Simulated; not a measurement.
F on the 1x1 (0001) surface of hexagonal WC (cut with top plane W), one in a 1x1 cell, energies for each (7.4 Å²). Energies are against ½ F2(g), without zero-point or thermal terms; each row is named by its start.

All values below come from PBE (plane waves to 420 eV, PAW).

Slab: 8 atoms, 8.4 Å thick at the start under the adsorbate (thin: gaps and levels are the slab's own); k 12x12x1, smearing 0.1 eV, dipole-corrected; 3 atoms held, the rest relaxed; each run with such symmetry as its start has; no spin, no spin-orbit, no U, no dispersion correction.

A negative adsorption energy means that the adsorbate is more stable on the surface than in its reference. Heights count from the host atoms within 0.3 Å of the top one.

```csv
starting site,E_ads (eV),height (Å),nearest host atom (Å),bonded to,Δ work function (eV),lateral drift (Å)
top W,-3.49,1.87,W 1.87,W,2.67,0.0
over C at depth 1.4 Å,-3.39,1.53,W 2.28,3 W,-0.28,0.0
hollow W-W-W,-3.50,1.53,W 2.28,3 W,0.54,0.0
bridge W-W (span 2.9 Å),-3.46,1.57,W 2.16,2 W,0.55,0.3
```
